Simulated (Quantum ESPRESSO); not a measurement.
# Quantum ESPRESSO run on In3Pd5 (Pbam, 16 atoms in the cell): self-consistent single point

Method: PBEsol, GBRV 1.5 ultrasoft (PBESOL) pseudopotentials (plane waves; Quantum ESPRESSO).

This input was run:

```fortran
&control
  calculation = 'scf'
  prefix = 'run'
  outdir = './work'
  pseudo_dir = './'
  verbosity = 'high'
  tprnfor = .true.
  tstress = .true.
/
&system
  ibrav = 8
  A = 5.6000000000
  B = 11.0200000000
  C = 4.2390000000
  nat = 16
  ntyp = 2
  ecutwfc = 40
  ecutrho = 320
  occupations = 'smearing'
  smearing = 'cold'
  degauss = 0.0073499
/
&electrons
  conv_thr = 1.0d-10
  mixing_beta = 0.5
/
ATOMIC_SPECIES
Pd   106.4200  pd_pbesol_v1.4.uspp.F.UPF
In   114.8180  in_pbesol_v1.4.uspp.F.UPF
ATOMIC_POSITIONS crystal
Pd    0.0900000000    0.2300000000    0.0000000000
Pd    0.9100000000    0.7700000000    0.0000000000
Pd    0.4100000000    0.7300000000    0.0000000000
Pd    0.5900000000    0.2700000000    0.0000000000
In    0.3400000000    0.1500000000    0.5000000000
In    0.6600000000    0.8500000000    0.5000000000
In    0.1600000000    0.6500000000    0.5000000000
In    0.8400000000    0.3500000000    0.5000000000
Pd    0.5000000000    0.0000000000    0.0000000000
Pd    0.0000000000    0.5000000000    0.0000000000
Pd    0.3200000000    0.3900000000    0.5000000000
Pd    0.6800000000    0.6100000000    0.5000000000
Pd    0.1800000000    0.8900000000    0.5000000000
Pd    0.8200000000    0.1100000000    0.5000000000
In    0.0000000000    0.0000000000    0.0000000000
In    0.5000000000    0.5000000000    0.0000000000
K_POINTS automatic
4 2 5  0 0 0
```

Log, with long lists cut:

```
     G-vector sticks info
     --------------------
     sticks:   dense  smooth     PW     G-vecs:    dense   smooth      PW
     Sum        5619    2805    815               170667    60293    9363

     bravais-lattice index     =            8
     lattice parameter (alat)  =      10.5825  a.u.
     unit-cell volume          =    1765.3452 (a.u.)^3
     number of atoms/cell      =           16
     number of atomic types    =            2
     number of electrons       =       238.00
     number of Kohn-Sham states=          143
     kinetic-energy cutoff     =      40.0000  Ry
     charge density cutoff     =     320.0000  Ry
     scf convergence threshold =      1.0E-10
     mixing beta               =       0.5000
     number of iterations used =            8  plain     mixing
     Exchange-correlation= SLA  PW   PSX  PSC
                           (   1   4  10   8   0   0   0)

     crystal axes: (cart. coord. in units of alat)
               a(1) = (   1.000000   0.000000   0.000000 )
               a(2) = (   0.000000   1.967857   0.000000 )
               a(3) = (   0.000000   0.000000   0.756964 )

     reciprocal axes: (cart. coord. in units 2 pi/alat)
               b(1) = (  1.000000  0.000000  0.000000 )
               b(2) = (  0.000000  0.508167  0.000000 )
               b(3) = (  0.000000  0.000000  1.321066 )

     ./pd_pbesol_v1.4.uspp.F.UPF
     Pseudo is Ultrasoft + core correction, Zval = 16.0
     Using radial grid of  887 points,  6 beta functions with:
     Q(r) pseudized with  8 coefficients,  rinner =    1.130   1.130   1.130
                                                       1.130   1.130

     ./in_pbesol_v1.4.uspp.F.UPF
     Pseudo is Ultrasoft + core correction, Zval = 13.0
     Using radial grid of  889 points,  6 beta functions with:
     Q(r) pseudized with  6 coefficients,  rinner =    1.400   1.400   1.400
   [... lines left out ...]
        10        Pd     tau(  10) = (  0.0000000  0.5000000  0.0000000  )
        11        Pd     tau(  11) = (  0.3200000  0.3900000  0.5000000  )
        12        Pd     tau(  12) = (  0.6800000  0.6100000  0.5000000  )
        13        Pd     tau(  13) = (  0.1800000  0.8900000  0.5000000  )
        14        Pd     tau(  14) = (  0.8200000  0.1100000  0.5000000  )
        15        In     tau(  15) = (  0.0000000  0.0000000  0.0000000  )
        16        In     tau(  16) = (  0.5000000  0.5000000  0.0000000  )

     number of k points=    18  Marzari-Vanderbilt smearing, width (Ry)=  0.0073
                       cart. coord. in units 2pi/alat
        k(    1) = (   0.0000000   0.0000000   0.0000000), wk =   0.0500000
        k(    2) = (   0.0000000   0.0000000   0.2642133), wk =   0.1000000
        k(    3) = (   0.0000000   0.0000000   0.5284265), wk =   0.1000000
   [... 15 lines left out ...]

     Dense  grid:   170667 G-vectors     FFT dimensions: (  64, 120,  45)

     Smooth grid:    60293 G-vectors     FFT dimensions: (  48,  90,  36)

     Initial potential from superposition of free atoms

     starting charge     223.9999, renormalised to     238.0000

     negative rho (up, down):  7.915E-01 0.000E+00
     Self-consistent Calculation

     iteration #  1     ecut=    40.00 Ry     beta= 0.50
     Davidson diagonalization with overlap

---- Real-time Memory Report at c_bands before calling an iterative solver
           607 MiB given to the printing process from OS
           446 MiB allocation reported by mallinfo(arena+hblkhd)
------------------
     ethr =  1.00E-02,  avg # of iterations =  2.8

     negative rho (up, down):  7.592E-01 0.000E+00

     total energy              =   -2766.56104457 Ry
     estimated scf accuracy    <      49.86430772 Ry

     iteration #  2     ecut=    40.00 Ry     beta= 0.50
     Davidson diagonalization with overlap

---- Real-time Memory Report at c_bands before calling an iterative solver
           973 MiB given to the printing process from OS
           475 MiB allocation reported by mallinfo(arena+hblkhd)
------------------
     ethr =  1.00E-02,  avg # of iterations =  2.1

     negative rho (up, down):  7.748E-01 0.000E+00

     total energy              =   -2781.85898996 Ry
   [... lines left out ...]
     estimated scf accuracy    <       0.26789766 Ry

   [... 9 blocks of this kind left out ...]

     iteration # 13     ecut=    40.00 Ry     beta= 0.50
     Davidson diagonalization with overlap

---- Real-time Memory Report at c_bands before calling an iterative solver
           982 MiB given to the printing process from OS
           489 MiB allocation reported by mallinfo(arena+hblkhd)
------------------
     ethr =  9.87E-13,  avg # of iterations =  2.8

     negative rho (up, down):  7.744E-01 0.000E+00

     total energy              =   -2786.11737659 Ry
     estimated scf accuracy    <          1.3E-10 Ry

     iteration # 14     ecut=    40.00 Ry     beta= 0.50
     Davidson diagonalization with overlap

---- Real-time Memory Report at c_bands before calling an iterative solver
           982 MiB given to the printing process from OS
           489 MiB allocation reported by mallinfo(arena+hblkhd)
------------------
     ethr =  1.00E-13,  avg # of iterations =  2.7

     negative rho (up, down):  7.744E-01 0.000E+00
     End of self-consistent calculation

          k = 0.0000 0.0000 0.0000 (  7525 PWs)   bands (ev):

   -33.1754 -33.1744 -33.1526 -33.1502 -33.1306 -33.1275 -33.1170 -33.1159
   -33.1144 -33.1128 -33.0987 -33.0943 -33.0572 -33.0563 -33.0495 -33.0467
   -33.0403 -33.0381 -33.0044 -33.0031 -32.9997 -32.9978 -32.9264 -32.9257
   [... 15 lines left out ...]

     occupation numbers
     1.0000   1.0000   1.0000   1.0000   1.0000   1.0000   1.0000   1.0000
     1.0000   1.0000   1.0000   1.0000   1.0000   1.0000   1.0000   1.0000
     1.0000   1.0000   1.0000   1.0000   1.0000   1.0000   1.0000   1.0000
   [... 15 lines left out ...]

          k = 0.0000 0.0000 0.2642 (  7554 PWs)   bands (ev):

   -33.1764 -33.1751 -33.1550 -33.1519 -33.1270 -33.1262 -33.1212 -33.1209
   -33.1104 -33.1071 -33.1043 -33.1021 -33.0520 -33.0517 -33.0493 -33.0467
   -33.0440 -33.0438 -33.0060 -33.0045 -32.9925 -32.9924 -32.9261 -32.9258
   [... 15 lines left out ...]

     occupation numbers
     1.0000   1.0000   1.0000   1.0000   1.0000   1.0000   1.0000   1.0000
     1.0000   1.0000   1.0000   1.0000   1.0000   1.0000   1.0000   1.0000
     1.0000   1.0000   1.0000   1.0000   1.0000   1.0000   1.0000   1.0000
   [... 15 lines left out ...]

   [... 16 blocks of this kind left out ...]

     the Fermi energy is    17.1574 ev

!    total energy              =   -2786.11737659 Ry
     estimated scf accuracy    <          1.2E-11 Ry
     smearing contrib. (-TS)   =      -0.00137708 Ry
     internal energy E=F+TS    =   -2786.11599950 Ry

     The total energy is F=E-TS. E is the sum of the following terms:
     one-electron contribution =    -647.87441212 Ry
     hartree contribution      =     536.15950113 Ry
     xc contribution           =    -537.26361774 Ry
     ewald contribution        =   -2137.13747078 Ry

     convergence has been achieved in  14 iterations

     negative rho (up, down):  7.744E-01 0.000E+00

     Forces acting on atoms (cartesian axes, Ry/au):

     atom    1 type  1   force =    -0.00066861    0.04143287    0.00000000
     atom    2 type  1   force =     0.00066861   -0.04143287    0.00000000
   [... lines left out ...]
     atom    5 type  2   force =     0.01166389   -0.03059865   -0.00000000
     atom    6 type  2   force =    -0.01166389    0.03059865    0.00000000
     atom    7 type  2   force =    -0.01166389   -0.03059865   -0.00000000
     atom    8 type  2   force =     0.01166389    0.03059865   -0.00000000
     atom    9 type  1   force =     0.00000000    0.00000000    0.00000000
     atom   10 type  1   force =     0.00000000    0.00000000    0.00000000
     atom   11 type  1   force =    -0.01752968    0.01194917   -0.00000000
     atom   12 type  1   force =     0.01752968   -0.01194917    0.00000000
     atom   13 type  1   force =     0.01752968    0.01194917    0.00000000
     atom   14 type  1   force =    -0.01752968   -0.01194917    0.00000000
     atom   15 type  2   force =     0.00000000    0.00000000    0.00000000
     atom   16 type  2   force =     0.00000000    0.00000000    0.00000000

     Total force =     0.113834     Total SCF correction =     0.000008

     negative rho (up, down):  7.744E-01 0.000E+00
          total   stress  (Ry/bohr**3)                   (kbar)     P=       13.34
  -0.00000693   0.00000000   0.00000000           -1.02        0.00        0.00
   0.00000000   0.00022907   0.00000000            0.00       33.70        0.00
   0.00000000   0.00000000   0.00004993            0.00        0.00        7.34

   JOB DONE.
```

The run converged in 14 iterations.

The starting cell comes from a database of published, mostly measured structures (it also holds non-ambient and calculated ones), without a prior relaxation at this level. Spin polarisation is off. Forces in this geometry exceed 1 eV/Å.

Cost on one core of a shared machine: roughly 10 min.
